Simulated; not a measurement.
## A computed series for KCl: response to strain

The reference is KCl in the rock salt structure (space group Fm-3m, No. 225; a = 6.2437 Å).

Strains are applied to the cell and any free atomic positions relax.

All numbers come from Kohn–Sham DFT with the PBEsol functional, run with PAW and 420 eV plane waves, spin-orbit coupling left out.

```tsv
isotropic strain (%)	band gap (eV)
-5.54	5.73
-5.5	5.72
-4.84	?
-2.25	5.33
0	5.10
4.2	4.73
```

### Question
Fit E_g = E₀ + Dε (ε in %) to the rows shown and predict the withheld row.

### Answer
Least squares on the printed values gives E₀ = 5.13 eV, D = -104 meV per % of strain (largest residual 0.04 eV); this predicts 5.64 eV, and the run gives 5.64 eV, in agreement.

No phonon test of stability was made.
